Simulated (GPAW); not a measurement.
```
SnS2
1.0
    3.70958     0.00000     0.00000
   -1.85479     3.21259     0.00000
    0.00000     0.00000     6.28863
Sn S
1 2
Direct
  0.00000   0.00000   0.00000
  0.33333   0.66667   0.23465
  0.66667   0.33333   0.76535
```

Computed with PBE, GPAW PAW datasets PBE (gpaw-data 1.0.1) (plane waves; GPAW).

The set-up and first iterations of a GPAW log for SnS2 (P-3m1, 3 atoms in the cell):

```
Input parameters:
  convergence: {bands: -2,
                forces: 0.001}
  kpts: {gamma: True,
         size: (11, 11, 6)}
  maxiter: 120
  mode: {ecut: 600.0,
         name: pw}
  nbands: -4
  occupations: {fixmagmom: False,
                name: fermi-dirac,
                width: 0.0}
  symmetry: {symmorphic: False,
             tolerance: 0.0005}
  xc: PBE

species:
  Sn:
    name: Tin
    Z: 50.0
    valence: 14
    core: 36
    charge: 0.0
    file: Sn.PBE.gz

    # Using partial waves for Sn as LCAO basis

  S:
    name: Sulfur
    Z: 16.0
    valence: 6
    core: 10
    charge: 0.0
    file: S.PBE.gz

    # Using partial waves for S as LCAO basis

Reference energy: -189725.933102  # eV

Spin-paired calculation

Convergence criteria:
 Maximum [total energy] change in last 3 cyles: 0.0005 eV / valence electron
 Maximum integral of absolute [dens]ity change: 0.0001 electrons / valence electron
   [... lines left out ...]

Occupation numbers: # Zero width

Eigensolver

Densities:
  Coarse grid: 21*21*36 grid
  Fine grid: 42*42*72 grid
  Total Charge: 0.000000

Density mixing:
  Method: separate
  Backend: pulay
  Linear mixing parameter: 0.05
  old densities: 5
  Damping of long wavelength oscillations: 50

Hamiltonian:
  XC and Coulomb potentials evaluated on a 42*42*72 grid
  External potential:
    NoExternalPotential

XC parameters: PBE with 2 nearest neighbor stencil

Number of atoms: 3
Number of atomic orbitals: 17
Number of bands in calculation: 17
Number of valence electrons: 26
Bands to converge: 15

Density initialized from atomic densities
  17 bands from LCAO basis set

Atomic positions and initial magnetic moments

Positions:
   0 Sn     0.000000    0.000000    0.000000    ( 0.0000,  0.0000,  0.0000)
   1 S     -0.000002    2.141730    1.475626    ( 0.0000,  0.0000,  0.0000)
   2 S      1.854793    1.070864    4.813001    ( 0.0000,  0.0000,  0.0000)

Unit cell:
           periodic     x           y           z      points  spacing
  1. axis:    yes    3.709583    0.000000    0.000000    21     0.1530
  2. axis:    yes   -1.854792    3.212594    0.000000    21     0.1530
  3. axis:    yes    0.000000    0.000000    6.288627    36     0.1747

  Lengths:   3.709583   3.709584   6.288627
  Angles:   90.000000  90.000000 120.000000

Effective grid spacing dv^(1/3) = 0.1678
     iter     time        total  log10-change:
                         energy   eigst   dens  force
iter:   1 --:--:--   -13.830112   +0.50
iter:   2 --:--:--   -13.765922   -0.49  -1.13
iter:   3 --:--:--   -13.470898   -1.15  -1.17
iter:   4 --:--:--   -13.451531   -1.33  -1.37
iter:   5 --:--:--   -13.494401   -1.47  -1.59
iter:   6 --:--:--   -13.451176   -2.55  -1.74
iter:   7 --:--:--   -13.418660   -1.80  -1.89
iter:   8 --:--:--   -13.415937   -3.43  -2.46
iter:   9 --:--:--   -13.416132c  -3.90  -3.01
iter:  10 --:--:--   -13.416043c  -3.84  -2.87
iter:  11 --:--:--   -13.415922c  -4.25  -3.09
iter:  12 --:--:--   -13.415922c  -4.80  -3.60
iter:  13 --:--:--   -13.415919c  -5.24  -3.77
iter:  14 --:--:--   -13.415918c  -5.56  -3.96
iter:  15 --:--:--   -13.415918c  -5.73  -4.03c
iter:  16 --:--:--   -13.415920c  -5.74  -4.08c
iter:  17 --:--:--   -13.415917c  -5.89  -3.99
```

**Question.** Will this run converge, and how will it end?

**Answer.** The run converged in 26 iterations. Convergence of the loop says nothing yet on basis, mesh or lower states. It ends on: free energy E − TS (from the program's reference atoms) -13.4159 eV; top of the valence band (on the code's own zero) 3.44 eV; gap on the k-point mesh 1.53 eV; pressure -0.19 GPa; largest force (vector length) 0.058 eV/Å. The log goes on:

```
iter:  18 --:--:--   -13.415917c  -6.24  -4.65c
iter:  19 --:--:--   -13.415917c  -6.53  -4.63c
iter:  20 --:--:--   -13.415917c  -6.72  -4.77c
iter:  21 --:--:--   -13.415917c  -7.03  -4.98c
iter:  22 --:--:--   -13.415917c  -7.17  -5.02c
iter:  23 --:--:--   -13.415917c  -7.38  -5.12c
iter:  24 --:--:--   -13.415917c  -7.49c -5.16c
iter:  25 --:--:--   -13.415917c  -7.69c -5.07c -2.51
iter:  26 --:--:--   -13.415917c  -7.89c -5.36c -4.31c
Converged after 26 iterations.

Dipole moment: (0.000000, -0.000000, 0.000000) |e|*Ang

Energy contributions relative to reference atoms: (reference = -189725.933102)

Kinetic:        +17.588518
Potential:      -16.721639
External:        +0.000000
XC:             -14.412250
Entropy (-ST):   +0.000000
Local:           +0.129454
SIC:             +0.000000
--------------------------
Free energy:    -13.415917
Extrapolated:   -13.415917

Showing only first 2 kpts
 Kpt  Band  Eigenvalues  Occupancy
  0    11      3.25947    2.00000
  0    12      3.37012    2.00000
  0    13      5.33486    0.00000
  0    14      7.16103    0.00000

  1    11      3.27586    2.00000
  1    12      3.27586    2.00000
  1    13      5.62105    0.00000
  1    14      7.16784    0.00000

Fermi level: 4.19987

Gap: 1.526 eV
Transition (v -> c):
  (s=0, k=17, n=12, [0.18, 0.00, 0.17]) -> (s=0, k=64, n=13, [0.45, 0.00, -0.33])
Direct/indirect transitions are different
Direct gap: 1.834 eV
Transition at: (s=0, k=64, n=12, [0.45, 0.00, -0.33])
Energy (eV): -13.415917

Forces in eV/Ang:
  0 Sn    0.00000   -0.00000    0.00000
  1 S     0.00000    0.00000   -0.05848
  2 S     0.00000    0.00000    0.05848

Stress tensor:
     0.002317     0.000000     0.000000
     0.000000     0.002317    -0.000000
     0.000000    -0.000000    -0.001029
Stress (GPa, Voigt): [ 0.3712  0.3712 -0.1649 -0.      0.      0.    ]
```

For comparison: a first run was changed to give this one (kpts: 5 5 3 → 11 11 6), and from it to this one the free energy goes down by 6.2 meV/atom, the pressure hardly changes (-0.12 to -0.19 GPa), the largest force goes from 0.077 to 0.058 eV/Å and the gap on the mesh goes from 1.637 to 1.526 eV.

The starting cell comes from a database of computed structures (which also holds hypothetical and non-ambient phases and stackings), without a prior relaxation at this level. Its lattice was rescaled by a random factor within 2.5 % of one.

The run was DFT PBE, plane waves, GPAW PAW datasets PBE (gpaw-data 1.0.1). Main settings of its input:

mode: pw
ecut: 600 eV
xc: PBE
kpts: 11 11 6
mesh shift (steps): 0 0 0
occupations.name: fermi-dirac
occupations.width: 0 eV
nbands: -4
convergence.forces: 0.001 eV/Å
convergence.bands: -2
symmetry.symmorphic: false
symmetry.tolerance: 0.0005
